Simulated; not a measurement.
Start of a relaxation of GaN/ZnO (001) superlattice on ZnO, mixed-anion interfaces in a 1x2 pattern (GaN and ZnO held in this type, which need not be the stable form):

```xyz
48
Lattice="3.2656 0.0000 0.0000 0.0000 6.5312 0.0000 0.0000 0.0000 27.3019" Properties=species:S:1:pos:R:3 pbc="T T T"
O      1.6328     0.0000    27.3019
N      1.6328     3.2656     0.0000
Ga     1.6328     1.6328     1.1206
Ga     1.6328     4.8984     1.1206
N      0.0000     1.6328     2.2412
N      0.0000     4.8984     2.2412
Ga     0.0000     0.0000     3.3619
Ga     0.0000     3.2656     3.3619
N      1.6328     0.0000     4.4825
N      1.6328     3.2656     4.4825
Ga     1.6328     1.6328     5.6031
Ga     1.6328     4.8984     5.6031
N      0.0000     1.6328     6.7237
N      0.0000     4.8984     6.7237
Ga     0.0000     0.0000     7.8444
Ga     0.0000     3.2656     7.8444
N      1.6328     0.0000     8.9650
N      1.6328     3.2656     8.9650
Ga     1.6328     1.6328    10.0856
Ga     1.6328     4.8984    10.0856
N      0.0000     1.6328    11.2062
N      0.0000     4.8984    11.2062
Ga     0.0000     0.0000    12.3269
Ga     0.0000     3.2656    12.3269
O      1.6328     0.0000    13.4475
N      1.6328     3.2656    13.4475
Zn     1.6328     1.6328    14.6020
Zn     1.6328     4.8984    14.6020
O      0.0000     1.6328    15.7566
O      0.0000     4.8984    15.7566
Zn     0.0000     0.0000    16.9111
Zn     0.0000     3.2656    16.9111
O      1.6328     0.0000    18.0656
O      1.6328     3.2656    18.0656
Zn     1.6328     1.6328    19.2202
Zn     1.6328     4.8984    19.2202
O      0.0000     1.6328    20.3747
O      0.0000     4.8984    20.3747
Zn     0.0000     0.0000    21.5293
Zn     0.0000     3.2656    21.5293
O      1.6328     0.0000    22.6838
O      1.6328     3.2656    22.6838
Zn     1.6328     1.6328    23.8383
Zn     1.6328     4.8984    23.8383
O      0.0000     1.6328    24.9929
O      0.0000     4.8984    24.9929
Zn     0.0000     0.0000    26.1474
Zn     0.0000     3.2656    26.1474
```

Method: PBE (plane waves to 420 eV, PAW). Scalar-relativistic, without spin–orbit coupling. Its k-point mesh 7×4×1, Fermi–Dirac width 0.01 eV.

Held fixed: cell quantities a, b, angles; free forces relaxed under 0.025 eV/Å.

### Question
What does it relax into, and how much energy is released?

### Answer
The energy falls by 0.470 eV, and the end has space group Pmm2, which the start had and the run cannot lower.

```xyz
48
Lattice="3.2656 0.0000 0.0000 0.0000 6.5312 0.0000 0.0000 0.0000 27.3249" Properties=species:S:1:pos:R:3 pbc="T T T"
O      1.6328     0.0000    27.4108
N      1.6328     3.2656     0.0334
Ga     1.6328     1.7015     1.1394
Ga     1.6328     4.8298     1.1394
N      0.0000     1.6149     2.2519
N      0.0000     4.9163     2.2519
Ga     0.0000     0.0000     3.3760
Ga     0.0000     3.2656     3.3649
N      1.6328     0.0000     4.4961
N      1.6328     3.2656     4.4820
Ga     1.6328     1.6334     5.6080
Ga     1.6328     4.8978     5.6080
N      0.0000     1.6368     6.7259
N      0.0000     4.8945     6.7259
Ga     0.0000     0.0000     7.8422
Ga     0.0000     3.2656     7.8483
N      1.6328     0.0000     8.9559
N      1.6328     3.2656     8.9698
Ga     1.6328     1.6314    10.0829
Ga     1.6328     4.8998    10.0829
N      0.0000     1.6258    11.1988
N      0.0000     4.9054    11.1988
Ga     0.0000     0.0000    12.2679
Ga     0.0000     3.2656    12.3639
O      1.6328     0.0000    13.3667
N      1.6328     3.2656    13.3901
Zn     1.6328     1.7321    14.6199
Zn     1.6328     4.7991    14.6199
O      0.0000     1.6074    15.7750
O      0.0000     4.9238    15.7750
Zn     0.0000     0.0000    16.9478
Zn     0.0000     3.2656    16.9198
O      1.6328     0.0000    18.1003
O      1.6328     3.2656    18.0727
Zn     1.6328     1.6376    19.2425
Zn     1.6328     4.8936    19.2425
O      0.0000     1.6384    20.3959
O      0.0000     4.8928    20.3959
Zn     0.0000     0.0000    21.5466
Zn     0.0000     3.2656    21.5560
O      1.6328     0.0000    22.6979
O      1.6328     3.2656    22.7129
Zn     1.6328     1.6317    23.8601
Zn     1.6328     4.8995    23.8601
O      0.0000     1.6171    25.0153
O      0.0000     4.9141    25.0153
Zn     0.0000     0.0000    26.1269
Zn     0.0000     3.2656    26.2306
```
